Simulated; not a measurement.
Cohesive energy of BaAl4 (I4/mmm, No. 139) at several levels of theory

No measured value is used here.

Q: Put these levels in order of the cohesive energy that they give for BaAl4 (I4/mmm, No. 139), smallest first: BLYP, LDA, revPBE.

A: BLYP (2.54 eV/atom), revPBE (3.13 eV/atom), LDA (3.93 eV/atom)

Unless a cell is named, each level is at its own relaxed cell (LDA 22.32, BLYP 25.04, revPBE 24.13 Å³/atom).

Density-functional levels without +SOC have no spin–orbit coupling, which shifts binding energies of heavy elements. Each level is taken at its own relaxed cell. The program's density-functional and Hartree–Fock values are scalar-relativistic unless marked +SOC, with PAW data made under PBE.
